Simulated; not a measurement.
C (diamond structure), cut as [100] wire, round, 0.68 nm across, 4 periods a cell, H-ended. Cell contents C92H64; atoms relaxed. Basis: localised support functions (accuracy medium) on a full density matrix. k-points: zone centre alone; occupations: fixed; spin polarisation not allowed. Spin-orbit coupling is left out.

 The period along the axis is held at the bulk value.

### Question
What electronic structure (gap or metallic character, levels against vacuum) does the program with PBE, support functions at accuracy medium on the grid of 420 eV give?

### Answer

| Quantity | Value |
|---|---|
| electronic character | not metallic |
| gap at the zone centre of the supercell (an upper bound where the edges lie off it) | 3.57 eV |
| depth of the highest filled level under the vacuum level | 4.61 eV |
| depth of the lowest empty level under the vacuum level | 1.03 eV (so near the vacuum level it may be a loosely bound state that hangs on the width of the vacuum) |
| weight of the highest filled level on the ending and the atoms that carry it | 0.50 |
| weight of the lowest empty level on the ending and the atoms that carry it | 0.98 |
| change of bonding against the cut | none |
| number of neighbours within 1.841 Å (ending not counted) | 2 for 8 atoms, 3 for 48 atoms, 4 for 36 atoms |
| mean C-C distance (least to greatest) | 1.552 Å (1.501 to 1.664) |
